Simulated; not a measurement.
System: interstitial Al in zinc-blende AlAs (charge state +3). The step: Al moves alone to another site; the atom moves 2.46 Å along (0.24, 0.25, -0.25) of the unit cell; the moving atom starts with neighbours 3 Al at 2.99, 3 Al at 3.00; 3 As at 2.48, As at 2.49 Å and ends with 3 Al at 2.71, Al at 2.72; 3 As at 2.79, 3 As at 2.82 Å. DFT values are from the program (plane-wave PAW, 420 eV unless said) in a cell of 64 host sites, spin-restricted, static, with no finite-size correction. The charge state is imposed; whether it is stable for some Fermi level was not computed. Sites that were not tried may lie lower. For the PBE band: the program found a first-order saddle point.

```tsv
Level	Forward barrier (eV)	Cost of the band or of the saddle's single point
CHGNet universal potential (has no charge state), its own band	0.28	-
PBE, one k-point at (0.250, 0.250, 0.250), band relaxed	0.99	around 30 core-minutes (rough)
PBE, a 2×2×2 k-point mesh shifted by half a step, same geometries	1.00	about 3 core-minutes (a rough figure)
r2SCAN at 500 eV, one k-point at (0.250, 0.250, 0.250), same geometries	[?]	about 120 core-seconds (a rough figure)
```

Complete the blanks.


- r2SCAN at 500 eV, one k-point at (0.250, 0.250, 0.250), same geometries, Forward barrier (eV): 1.11

The program is an electronic-structure code.
